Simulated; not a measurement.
Output of an unnamed-code run (abridged):

```
WARN the atoms were moved onto the symmetric positions of the space group found under crystal.symmetry.tolerance 1.0e-5 (fractional …
WARN dft: RAYON_NUM_THREADS=1 ignored (pool sized by the plan → 1); use --threads N
Pseudopotentials: kind: paw
Pseudopotential: W, paw, valence charge 14
Pseudopotential: Se, paw, valence charge 16
Crystal: 6 atoms, lattice volume = 122.569 Å³
Basis set: ecut = 420.4159175005146 eV, 2443 PW (Γ), exchange–correlation on 48×48×180 points (8 copies of the dense FFT grid, shifted against one another)
Bands: 56, of which v1, the nominal top of the filled ones, is band 46 counted from 1 (45 counted from 0)
Symmetry: 24 space group operations
Space group: P63/mmc (ITA 194), of the structure as read, at distance tolerance 5.0e-5 Å
k-points: 24 of 162
PAW frozen core: W, regenerated for the run's functional, and the local potential with it
PAW frozen core: Se, regenerated for the run's functional, and the local potential with it
Initial density: superposition of atomic densities (chi_scale 0.1, normalization cell, long waves kept (reshape's long-wave potential 0.04 eV rms))
Initial wavefunctions: pseudopotential atomic-orbital guess
Eigensolver: davidson
Functional: x = pbesol(κ = 0.804, μ = 0.12345679012345678), c = pbesol(β = 0.046)
SCF iter   1: F=—  HF=-42216.700857 eV  |F-HF|=—  |Δ(HF+E_count)|=         —  Δρ=3.63e-2  dr2=5.72e0  ethr=3.10e-3  ⟨swp⟩=6.6  Hψ=4846  notcnv=0  defer=1
all-band conjugate gradients solve this SCF's bands
preconditioner: auto → Resta (q_TF=auto, 2.601 Å⁻¹)
SCF iter   2: F=—  HF=-42215.835597 eV  |F-HF|=—  |Δ(HF+E_count)|=   8.65e-1  Δρ=2.23e-2  dr2=8.14e-1  ethr=3.10e-3  ⟨swp⟩=2.6  Hψ=1885  notcnv=0  defer=56
SCF iter   3: F=—  HF=-42215.629228 eV  |F-HF|=—  |Δ(HF+E_count)|=   2.06e-1  Δρ=8.58e-3  dr2=2.55e-1  ethr=8.85e-4  ⟨swp⟩=2.2  Hψ=1817  notcnv=0  defer=56
SCF iter   4: F=—  HF=-42215.578424 eV  |F-HF|=—  |Δ(HF+E_count)|=   5.08e-2  Δρ=2.26e-3  dr2=8.43e-3  ethr=2.77e-4  ⟨swp⟩=2.4  Hψ=1821  notcnv=0  defer=56
SCF iter   5: F=—  HF=-42215.578334 eV  |F-HF|=—  |Δ(HF+E_count)|=   9.02e-5  Δρ=9.65e-4  dr2=1.89e-3  ethr=9.16e-6  ⟨swp⟩=2.0  Hψ=2425  notcnv=0  defer=54
SCF iter   6: F=—  HF=-42215.578641 eV  |F-HF|=—  |Δ(HF+E_count)|=   3.07e-4  Δρ=3.77e-4  dr2=1.94e-4  ethr=2.05e-6  ⟨swp⟩=2.0  Hψ=2329  notcnv=0  defer=54
SCF iter   7: F=—  HF=-42215.578818 eV  |F-HF|=—  |Δ(HF+E_count)|=   1.77e-4  Δρ=8.44e-5  dr2=8.70e-6  ethr=2.11e-7  ⟨swp⟩=2.0  Hψ=1722  notcnv=0  defer=54
SCF iter   8: F=—  HF=-42215.578813 eV  |F-HF|=—  |Δ(HF+E_count)|=   5.36e-6  Δρ=2.84e-5  dr2=8.84e-7  ethr=9.46e-9  ⟨swp⟩=2.0  Hψ=2384  notcnv=0  defer=54
SCF iter   9: F=-42215.578814 eV  HF=-42215.578814 eV  |F-HF|=6.07e-9  |Δ(HF+E_count)|=   1.58e-6  Δρ=7.78e-6  dr2=4.61e-8  ethr=1.09e-10  ⟨swp⟩=11.5  Hψ=6093  notcnv=0
SCF 1 converged in 9 iterations: F = -42215.578814 eV  dr2 = 4.61e-8
SCF converged after 9 iterations
Free energy (F): -42215.578814 eV
Harris-Foulkes:  -42215.578814 eV  (|F-HF|=6.07e-9)
Internal energy: -42215.578813 eV  (E = F + TS)
E sigma→0 (E₀):  -42215.578814 eV
Entropy (-TS):   -0.000002 eV (-0.000 meV/atom)
Fermi energy:    12.730446 eV
--- Per-component energies (eV) ---
  E_band       = -1744.129971
  E_kinetic    = 1287.740826
  E_local      = -12270.114747  (includes V_loc(G=0)·N_el)
  E_nonlocal   = -1455.496409
  E_hartree    = 6301.822349
  E_xc         = -870.877470
  E_vxc        = -824.752676  (∫ρ·V_xc dr)
  E_paw        = -25247.403196  (= ΣΔE_a)
  E_vpaw       = -1085.149986  (= ΣTr[D̂ρ^β])
  E_aug_tail   = -0.001170  (compensation charges beyond the density's cutoff)
  E_ewald      = -9965.726519
  E_core_change = 4.477523  (= ΣΔE_core)
  E_smearing   = -0.000002  (= −TS)
  E_closure    = 0.000000  (closes the sum)
  Σ components = -42215.578814   (vs F -42215.578814, Δ=0.00e0)
--- Forces (eV/Å), atoms counted from 1 ---
  atom   1  W      0.00000000     0.00000000     0.00000000
  atom   2  W     -0.00000000    -0.00000000     0.00000000
  atom   3  Se     0.00000000     0.00000000    -0.28681244
  atom   4  Se    -0.00000000    -0.00000000    -0.28681244
  atom   5  Se     0.00000000    -0.00000000     0.28681244
  atom   6  Se     0.00000000     0.00000000     0.28681244
  max |Σ_I F_I| component: 5.55e-17 eV/Å
--- Stress (GPa, compression-positive) ---
       -2.568913      -0.000000       0.000000
       -0.000000      -2.568913       0.000000
        0.000000       0.000000      -2.032486
  P = ⅓ Tr σ = -2.3901 GPa (-23.901 kbar)
  The stress holds the Pulay correction. Without it, at fixed plane waves, as pw.x and ABINIT print it: P = -2.4267 GPa
--- Band table (eV; the first three rows and the last of 24) ---
  k-point 0: bands = ["-61.9686", "-61.9686", "-35.5784", "-35.5784", "-35.5783", "-35.5783", "-35.5778", "-35.5778", "-35.5778", "-35.5778", "-35.5507", "-35.5507", "-35.5504", "-35.5504", "-35.5496", "-35.5496", "-35.5493", "-35.5493", "-35.5394", [...]
  k-point 1: bands = ["-61.9686", "-61.9686", "-35.5783", "-35.5783", "-35.5783", "-35.5783", "-35.5778", "-35.5778", "-35.5778", "-35.5778", "-35.5506", "-35.5506", "-35.5506", "-35.5506", "-35.5494", "-35.5494", "-35.5494", "-35.5494", "-35.5393", [...]
  k-point 2: bands = ["-61.9675", "-61.9675", "-35.5783", "-35.5782", "-35.5779", "-35.5779", "-35.5778", "-35.5778", "-35.5773", "-35.5773", "-35.5508", "-35.5508", "-35.5505", "-35.5505", "-35.5499", "-35.5497", "-35.5496", "-35.5494", "-35.5392", [...]
  k-point 23: bands = ["-61.9575", "-61.9575", "-35.5766", "-35.5766", "-35.5754", "-35.5754", "-35.5753", "-35.5753", "-35.5752", "-35.5752", "-35.5524", "-35.5524", "-35.5515", "-35.5515", "-35.5506", "-35.5506", "-35.5505", "-35.5505", [...]
```

The structure:

```
CELL_PARAMETERS angstrom
      1.64820    -2.85477     0.00000
      1.64820     2.85477     0.00000
      0.00000     0.00000    13.02480
ATOMIC_POSITIONS crystal
  W  0.33333 0.66667 0.25000
  W  0.66667 0.33333 0.75000
  Se 0.33333 0.66667 0.87900
  Se 0.66667 0.33333 0.37900
  Se 0.66667 0.33333 0.12100
  Se 0.33333 0.66667 0.62100
```

Problem. Reconstruct the input of this run.

Solution. Other spellings and defaults could give the same log, and not every line can be read from it. The input that was run (DFT, PBEsol, plane waves, PAW files made with PBE):

Unnamed-code input:
```yaml
crystal:
  lattice:
    - [1.648200, -2.854766, 0.000000]
    - [1.648200, 2.854766, 0.000000]
    - [0.000000, 0.000000, 13.024800]
  atoms:
    - { symbol: W, position: [0.333333, 0.666667, 0.250000] }
    - { symbol: W, position: [0.666667, 0.333333, 0.750000] }
    - { symbol: Se, position: [0.333333, 0.666667, 0.879000] }
    - { symbol: Se, position: [0.666667, 0.333333, 0.379000] }
    - { symbol: Se, position: [0.666667, 0.333333, 0.121000] }
    - { symbol: Se, position: [0.333333, 0.666667, 0.621000] }
basis:
  ecutwfc: 30.9 Ry
kpoints:
  mp_grid: { grid: [9, 9, 2] }
hamiltonian:
  xc: pbesol
  pseudopotentials: { paw: { folder: ./paw }, kind: paw }
scf:
  occupations: { method: fermi_dirac, width: 0.0037 Ry }
output:
  forces: true
  eigenvalues: true
  stress: true
```

The starting cell has typed, rounded lattice constants, without a prior relaxation at this level. Its lattice was rescaled by up to half a per cent. Spin-orbit coupling is off. The unnamed code's pressure includes its estimate of the finite-basis (Pulay) stress.

The unnamed code is a first-principles code.
